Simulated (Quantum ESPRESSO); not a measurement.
A self-consistent single point of LaCuGe₂ (Cmcm, 8 atoms in the cell) with Quantum ESPRESSO.

Method: PBEsol, SSSP 1.1.2 efficiency (PBE) pseudopotentials (plane waves; Quantum ESPRESSO).

```xyz
8
Lattice="2.1999 -8.6279 0.0000 2.1999 8.6279 0.0000 0.0000 0.0000 4.2308" Properties=species:S:1:pos:R:3 pbc="T T T"
La     2.1999    -6.8039     1.0577
La     2.1999     6.8039     3.1731
Cu     2.1999    -3.0902     1.0577
Cu     2.1999     3.0902     3.1731
Ge     2.1999    -0.6918     1.0577
Ge     2.1999     0.6918     3.1731
Ge     2.1999     4.3471     1.0577
Ge     2.1999    -4.3471     3.1731
```

Reference input (self-consistent single point, DFT, PBEsol, plane waves, SSSP 1.1.2 efficiency (PBE) pseudopotentials): ecutwfc = 50 Ry; ecutrho = 400 Ry; occupations = smearing; smearing = mp; degauss = 0.0036749 Ry; input_dft = pbesol; potentials = {La: La.GGA-PBE-paw-v1.0.UPF, Cu: Cu_pbe_v1.2.uspp.F.UPF, Ge: ge_pbe_v1.4.uspp.F.UPF}; K_POINTS = automatic 5 5 5 0 0 0; conv_thr = 1e-10 Ry. This run's input differs from it in these lines:

```diff
@@ -22,2 +22,3 @@
     conv_thr = 1.0d-10,
+    tqr = .true.,
 /
```

Log, with long lists cut:

```
     Self-consistent Calculation

     iteration #  1     ecut=    50.00 Ry     beta= 0.70

---- Real-time Memory Report at c_bands before calling an iterative solver
           789 MiB given to the printing process from OS
           771 MiB allocation reported by mallinfo(arena+hblkhd)
------------------

     total energy              =   -2558.45820717 Ry
     estimated scf accuracy    <       6.14118549 Ry

     iteration #  2     ecut=    50.00 Ry     beta= 0.70

---- Real-time Memory Report at c_bands before calling an iterative solver
           868 MiB given to the printing process from OS
   [... lines left out ...]

---- Real-time Memory Report at c_bands before calling an iterative solver
           881 MiB given to the printing process from OS
           788 MiB allocation reported by mallinfo(arena+hblkhd)
------------------

     total energy              =   -2562.87637654 Ry
     estimated scf accuracy    <          2.3E-10 Ry

     iteration # 21     ecut=    50.00 Ry     beta= 0.70

---- Real-time Memory Report at c_bands before calling an iterative solver
           881 MiB given to the printing process from OS
           788 MiB allocation reported by mallinfo(arena+hblkhd)
------------------
     End of self-consistent calculation

     the Fermi energy is    12.7464 ev

!    total energy              =   -2562.87637654 Ry
     estimated scf accuracy    <          1.7E-11 Ry
     smearing contrib. (-TS)   =       0.00008303 Ry
     internal energy E=F+TS    =   -2562.87645957 Ry

      -> PAW hartree energy AE =      69.56216876 Ry
      -> PAW hartree energy PS =     -69.64434960 Ry
      -> PAW xc energy AE      =    -797.65582465 Ry
      -> PAW xc energy PS      =      14.41086782 Ry
      -> total E_H with PAW    =     765.02778995 Ry
      -> total E_XC with PAW   =   -1108.26973376 Ry

     convergence has been achieved in  21 iterations

     Forces acting on atoms (cartesian axes, Ry/au):

     atom    1 type  1   force =     0.00000000   -0.00254877   -0.00000000
   [... lines left out ...]

     Total force =     0.005151     Total SCF correction =     0.000015

          total   stress  (Ry/bohr**3)                   (kbar)     P=      -55.03
  -0.00041590  -0.00000000   0.00000000          -61.18       -0.00        0.00
  -0.00000000  -0.00038579   0.00000000           -0.00      -56.75        0.00
   0.00000000   0.00000000  -0.00032060            0.00        0.00      -47.16

   JOB DONE.
```

The run converged in 21 iterations. Against the reference run the free energy is nearly the same (within 1 meV/atom), the pressure goes from -2.65 to -5.50 GPa and the largest force stays at 0.066 eV/Å. The shift in pressure is a numerical error of treating the augmentation charges in real space (`tqr`), not a property of the crystal: the code warns that their real-space integrals are too different from the target.

The starting cell comes from a database of computed structures (which also holds hypothetical and non-ambient phases and stackings), without a prior relaxation at this level. Spin polarisation is off. The reference run's pressure of -2.65 GPa, not this run's, is the one to judge the cell's volume by.

Cost on one core of a shared machine: roughly 20 min.
